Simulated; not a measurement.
Consider this model of liquid or glassy (it is in mid-quench) Al32O47. The frame is taken from the quench, at a set temperature of 1350 K (mean kinetic temperature of the ramp that ends there 1506 K), run with the CHGNet potential and a short-range wall. O atoms were pushed apart under 1.9 Å during the dynamics, to hinder bonds among them. The volume is set by the preparation, not predicted. It is a model cell: composition and starting density were chosen by hand, and all elements were melted together. Formal charges leave 2 electrons over. The stretch lasted under a few ps.

```
Al32O47
1.0
    9.84742     0.00000     0.00000
    0.00000     9.84742     0.00000
    0.00000     0.00000     9.84742
Al O
32 47
Direct
  0.96562   0.45282   0.23781
  0.79004   0.81288   0.88602
  0.09653   0.70170   0.00487
  0.70904   0.91098   0.62258
  0.40397   0.32856   0.36490
  0.46051   0.75253   0.50682
  0.66296   0.11632   0.89451
  0.06045   0.51280   0.50940
  0.61859   0.90868   0.16855
  0.46489   0.34093   0.90111
  0.26115   0.24395   0.58925
  0.99942   0.09147   0.62495
  0.50317   0.50739   0.61590
  0.58135   0.62108   0.99784
  0.17699   0.21769   0.05840
  0.07733   0.95343   0.87099
  0.99290   0.82795   0.57864
  0.24301   0.45648   0.80767
  0.47307   0.07451   0.49638
  0.85878   0.52064   0.00264
  0.88872   0.07742   0.08850
  0.29514   0.91321   0.09864
  0.70152   0.29800   0.09784
  0.06160   0.22989   0.33697
  0.53146   0.62082   0.28187
  0.70903   0.29292   0.62967
  0.20438   0.72768   0.36436
  0.42555   0.14351   0.14526
  0.97526   0.29526   0.82154
  0.82550   0.57784   0.71260
  0.32804   0.75282   0.82151
  0.79883   0.07912   0.39238
  0.95981   0.61081   0.59838
  0.66756   0.98424   0.32540
  0.05221   0.28342   0.17798
  0.79891   0.43968   0.15702
  0.44238   0.72294   0.94471
  0.80746   0.21740   0.96772
  0.39305   0.76089   0.35026
  0.22328   0.25774   0.41127
  0.46569   0.96032   0.10879
  0.53211   0.90702   0.56644
  0.34372   0.29208   0.01986
  0.59803   0.41929   0.01001
  0.10393   0.18471   0.69939
  0.41244   0.67899   0.65921
  0.60111   0.70675   0.15155
  0.79237   0.76063   0.70671
  0.97896   0.13439   0.45350
  0.72047   0.97256   0.79526
  0.42015   0.47915   0.26331
  0.20124   0.61975   0.85114
  0.41403   0.46693   0.78352
  0.76964   0.92275   0.04385
  0.94633   0.39682   0.40325
  0.34364   0.09536   0.60888
  0.25268   0.87843   0.91694
  0.85107   0.21549   0.70820
  0.44056   0.35429   0.54500
  0.12305   0.35468   0.91944
  0.57098   0.61980   0.46158
  0.14106   0.56879   0.36920
  0.04839   0.93281   0.71433
  0.73963   0.65962   0.93001
  0.04114   0.10727   0.98813
  0.25820   0.07401   0.14891
  0.67989   0.14942   0.51174
  0.48667   0.18180   0.32006
  0.59639   0.24628   0.77572
  0.00824   0.56460   0.09195
  0.16722   0.40564   0.64144
  0.07548   0.83846   0.43969
  0.85164   0.93806   0.53358
  0.68910   0.45967   0.66966
  0.98727   0.83010   0.94609
  0.89766   0.46512   0.82895
  0.82209   0.16907   0.23994
  0.59003   0.16848   0.05623
  0.19515   0.75261   0.16398
```

Calculation: PBE, scalar-relativistic without spin-orbit coupling (plane waves to 420 eV, PAW). Sampling: the zone centre alone; Fermi-Dirac width 0.1 eV; no spin polarisation.

What static pressure (without the ions' kinetic part) does the frame have on this sampling and cutoff?

3.22 GPa

List the forces that the calculation returns.


```tsv
atom	Fx	Fy	Fz
Al1	0.83	0.22	-0.86
Al2	1.44	5.51	-0.37
Al3	2.45	-1.47	1.77
Al4	-2.02	-0.01	1.65
Al5	-1.41	3.11	0.45
Al6	1.31	1.35	1.82
Al7	1.30	1.00	-1.90
Al8	1.25	-4.40	-0.10
Al9	2.82	-0.94	0.87
Al10	3.98	-0.60	-0.55
Al11	-2.24	1.97	1.04
Al12	-5.41	-1.52	-2.47
Al13	0.55	0.64	0.49
Al14	-2.74	-0.82	-0.44
Al15	-1.50	2.11	-1.96
Al16	3.23	2.73	4.63
Al17	-3.20	-2.67	2.03
Al18	-4.53	-0.70	-0.64
Al19	3.61	-0.18	-0.63
Al20	-0.48	-0.13	-1.03
Al21	-1.68	0.99	-0.22
Al22	-0.44	-4.60	-0.53
Al23	1.59	0.21	1.10
Al24	-0.14	0.70	3.55
Al25	-3.09	-1.68	2.63
Al26	-0.58	-3.89	1.00
Al27	-0.41	2.08	-3.06
Al28	2.38	0.02	-0.21
Al29	0.67	-0.69	-0.48
Al30	-0.84	0.20	-1.48
Al31	1.24	-2.77	-1.58
Al32	0.24	-0.10	1.09
O33	-0.88	2.90	1.12
O34	-1.34	-3.17	-2.01
O35	1.00	1.60	-1.59
O36	0.66	0.48	-0.26
O37	2.77	-1.49	0.63
O38	1.29	-0.71	0.48
O39	-2.12	0.24	-1.09
O40	1.11	0.50	-1.05
O41	-0.65	0.03	0.04
O42	0.99	0.47	-0.37
O43	0.36	-2.14	1.35
O44	-1.32	2.90	-1.20
O45	4.10	2.79	3.32
O46	-0.96	0.22	0.41
O47	1.18	1.47	1.06
O48	-0.14	-1.06	0.15
O49	-0.80	-1.34	-0.29
O50	-0.78	0.24	0.93
O51	1.15	-0.78	0.48
O52	-1.59	2.67	1.53
O53	1.20	-1.45	0.94
O54	-0.69	1.21	1.22
O55	1.27	0.02	0.61
O56	0.71	-0.73	-0.24
O57	-2.75	2.94	0.40
O58	2.17	-0.30	-0.56
O59	-0.44	-0.21	-1.17
O60	0.28	-0.73	-0.54
O61	0.82	-1.01	0.39
O62	0.19	-0.67	-0.57
O63	-1.11	-0.61	-5.31
O64	0.80	-3.99	1.19
O65	0.52	-2.50	-1.39
O66	-1.81	2.43	0.41
O67	-1.38	1.33	1.39
O68	-1.30	-1.10	-0.57
O69	-1.93	-1.18	2.30
O70	-0.46	0.78	-0.47
O71	0.63	2.10	-0.53
O72	4.16	-0.91	-3.25
O73	1.27	0.82	-0.97
O74	-1.01	3.11	-1.21
O75	-2.27	-2.41	0.26
O76	0.09	0.34	2.05
O77	0.71	0.07	-2.42
O78	-2.28	-1.19	-0.01
O79	0.41	2.35	-1.22
```
(forces in eV/Å)
